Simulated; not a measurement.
Worked example: self-consistent single point of ZnCo (P3m1, 2 atoms in the cell) in the unnamed code.

Computed with PBEsol, default PAW files made with PBE (plane waves; the unnamed code).

```
CELL_PARAMETERS angstrom
      2.62026     0.00000     0.00000
     -1.31013     2.26921     0.00000
      0.00000     0.00000     4.19254
ATOMIC_POSITIONS crystal
  Zn 0.66667 0.33333 0.01193
  Co 0.00000 0.00000 0.50000
```
Moments meant for the start (each program seeds them in its own way; μB, in the order of the atoms Zn Co): 0.0 3.0.

Reference input (self-consistent single point, DFT, PBEsol, plane waves, default PAW files made with PBE): basis.ecutwfc = 420 eV; kpoints.mp_grid.grid = 14 14 8; hamiltonian.xc = pbesol; hamiltonian.pseudopotentials = {kind: paw} (the program's default PAW files); magnetization.spin_polarized = true; scf.occupations.method = gaussian; scf.occupations.width = 0.1 eV. This run's input differs from it in these lines:

Unnamed-code input:
```diff
@@ -12,3 +12,3 @@
 kpoints:
-  mp_grid: { grid: [14, 14, 8] }
+  mp_grid: { grid: [16, 16, 9] }
 hamiltonian:
@@ -19,3 +19,3 @@
 scf:
-  occupations: { method: gaussian, width: 0.1 }
+  occupations: { method: gaussian, width: 0.02 }
 output:
```

The program printed (abridged):

```
SCF iter   1: F=—  HF=-8373.753646 eV  |F-HF|=—  |Δ(HF+E_count)|=         —  Δρ=1.20e-1 (↑1.20e-1 ↓9.66e-2)  dr2=2.22e0  dr2_m=2.25e0  M=1.627 μB ∫|m|=1.787 μB  β_m=0.30  ethr=3.10e-3  ⟨swp⟩=5.4  Hψ=39661  notcnv=0
Mixer restart at iter 1: flushing history
all-band conjugate gradients solve this SCF's bands
preconditioner: auto → none
   [... lines left out ...]
SCF iter  12: F=—  HF=-8373.770130 eV  |F-HF|=—  |Δ(HF+E_count)|=   6.80e-8  Δρ=4.27e-6 (↑4.10e-6 ↓4.27e-6)  dr2=8.21e-9  dr2_m=7.76e-10  M=1.393 μB ∫|m|=1.590 μB  β_m=0.88  ethr=9.26e-10  ⟨swp⟩=2.5  Hψ=14960  notcnv=0  defer=499
SCF iter  13: F=-8373.770130 eV  HF=-8373.770130 eV  |F-HF|=1.01e-8  |Δ(HF+E_count)|=   1.40e-9  Δρ=4.68e-6 (↑2.90e-6 ↓4.68e-6)  dr2=1.01e-8  dr2_m=2.40e-10  M=1.393 μB ∫|m|=1.590 μB  ethr=2.83e-11  ⟨swp⟩=6.3  Hψ=37850  notcnv=0
SCF 1 converged in 13 iterations: F = -8373.770130 eV  dr2 = 1.01e-8
Magnetization: 1.3932 μB (15.1966 up, 13.8034 down)
Absolute magnetization: 1.5909 μB (∫|ρ↑−ρ↓|, with the PAW one-centre terms)
Spin contamination: 0.0427 ħ² per cell (⟨S²⟩ above its minimum at these occupations)
Per-site moments (μB) at R_I (Å): [(-0.02292381932417324, 1.0497129941319023), (1.4811465576744927, 1.0497129941319023)]
Free energy (F): -8373.770130 eV
Internal energy: -8373.769472 eV  (E = F + TS)
E sigma→0 (E₀):  -8373.769801 eV
Entropy (-TS):   -0.000658 eV (-0.329 meV/atom)
Fermi energy:    14.564959 eV
--- Forces (eV/Å), atoms counted from 1 ---
  atom   1  Zn    -0.00000000     0.00000000    -0.34877910
  atom   2  Co    -0.00000000    -0.00000000     0.34877068
--- Stress (GPa, compression-positive) ---
      -10.112799       0.000000       0.000000
        0.000000     -10.112799       0.000000
        0.000000       0.000000      -8.680813
  P = ⅓ Tr σ = -9.6355 GPa (-96.355 kbar)
  The stress holds the Pulay correction. Without it, at fixed plane waves, as pw.x and ABINIT print it: P = -9.7803 GPa
```

The run converged in 13 iterations. Against the reference run the free energy rises by 4.2 meV/atom, the pressure stays near -9.64 GPa while the zz stress (positive for compression) goes from -9.40 to -8.68 GPa, the largest force moves little (0.344 to 0.349 eV/Å) and the size of the net moment hardly changes (0.68 to 0.70 μB/atom).

The starting cell comes from a database of computed structures (which also holds hypothetical and non-ambient phases and stackings), without a prior relaxation at this level. Its lattice was rescaled by up to half a per cent. One atom was moved a little off its site on purpose. With one magnetic atom in the cell only a parallel order is possible. With a pressure of about -10 GPa the cell is away from its equilibrium volume at this level. The unnamed code's pressure includes its estimate of the finite-basis (Pulay) stress.

Cost on one core of a shared machine: roughly 40 s.
